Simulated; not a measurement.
Consider these faces of rock-salt HfC, relaxed from ideal cuts in 1x1 cells: (100), (110), (210), (211), (221).

These are PBE (plane waves to 420 eV, PAW) values and carry that method's errors.

Q: Rank these by surface energy (lowest first), as PBE gives it.

A: (100) (1.71 J/m²), (210) (2.68 J/m²), (110) (3.57 J/m²), (211) (3.92 J/m²), (221) (4.13 J/m²)
